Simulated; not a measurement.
**Defect calculation: Cd vacancy + Te vacancy (V_Cd+V_Te) in zinc-blende CdTe**

These are PBE, PAW (plane waves to 420 eV) values and carry that method's errors. Cell: 64 sites, 2×2×2 repeats of a cell of 8 atoms; final energies on a 2×2×2 shifted mesh. Sites at the start: the Cd site; Te 2.87 Å away. Finite-size correction: monopole term and site-potential alignment for charge −1; both vanish for charge 0, whose small correction is for the moments of its charge distribution. Dielectric constants: PBE linear response of the host. Host gap at this level: 0.58 eV. These values are not converged in cell size to better than tenths of an eV. The semilocal functional narrows the gap, so deep levels can fall outside it. Spin–orbit coupling is left out, which matters for these heavy elements. Each state is the lowest found from its start.

Formation energies E_f are given with the Fermi level at the valence-band maximum. Chemical conditions: Cd-rich (Δμ(Cd) = 0.00 eV, Δμ(Te) = -0.93 eV; only phases computed here count, gases as isolated molecules at 0 K); Te-rich (Δμ(Cd) = -0.93 eV, Δμ(Te) = 0.00 eV; only phases computed here count, gases as isolated molecules at 0 K). Reference phases: Cd: hcp Cd, Te: trigonal Te.

The name describes the start.

Charges with a result: 0, −1. Others weren't obtained, and one of them could lie lower, also by skipping a charge.

```json
[
 {"charge": "0†", "moment (μB)": "0.0", "largest move off a lattice site (Å)": "0.70", "image correction with alignment (eV)": "0.06", "E_f, Cd-rich (eV)": "1.70", "E_f, Te-rich (eV)": "1.70", "above the lowest spin state (eV)": "0.00"},
 {"charge": "0†", "moment (μB)": "not spin-polarised", "largest move off a lattice site (Å)": "0.70", "image correction with alignment (eV)": "0.06", "E_f, Cd-rich (eV)": "1.70", "E_f, Te-rich (eV)": "1.70", "above the lowest spin state (eV)": "0.00"},
 {"charge": "−1†", "moment (μB)": "quenched", "largest move off a lattice site (Å)": "0.70", "image correction with alignment (eV)": "0.43", "E_f, Cd-rich (eV)": "–", "E_f, Te-rich (eV)": "–", "above the lowest spin state (eV)": "0.00"}
]
```

† Not settled in this cell, so no level is given: charge 0: a correction for the charge's moments that the other states lack; charge −1: a level filled in part, carriers not clearly localised, level within 0.1 eV of a band edge or past it.

Starting moments that weren't kept: charge 0 began with 2 μB and ended with 0.0; charge −1 began with 1 μB and ended with 0.0.

No usable result was obtained for charge +1.

Flagged in the runs: a strain field that reaches the edge of the cell.

All states together cost about 10 core-hours (a rough figure).
